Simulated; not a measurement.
System: cubic perovskite CsPbF₃. Method: r²SCAN (plane waves, PAW).

Run with plane-wave cutoff 560 eV, 8×8×8 k mesh, Fermi–Dirac smearing 0.01 eV, scalar-relativistic PAW data made under PBE.

Computed at the level's own relaxed cell.

Task: Predict the volume per atom, bulk modulus, band gap, pressure derivative B′ of the bulk modulus and direct gap at Γ.

Result: 
* **volume per atom**: 22.57 Å³/atom
* **bulk modulus**: 45.8 GPa
* **band gap**: 3.18 eV
* **pressure derivative B′ of the bulk modulus**: 4.8
* **direct gap at Γ**: 8.79 eV

Spin–orbit coupling is not included; with these elements it can move the gap by several tenths of an eV or more.

Computed values are for the static lattice.

Computing time: around 3 core-minutes (rough).
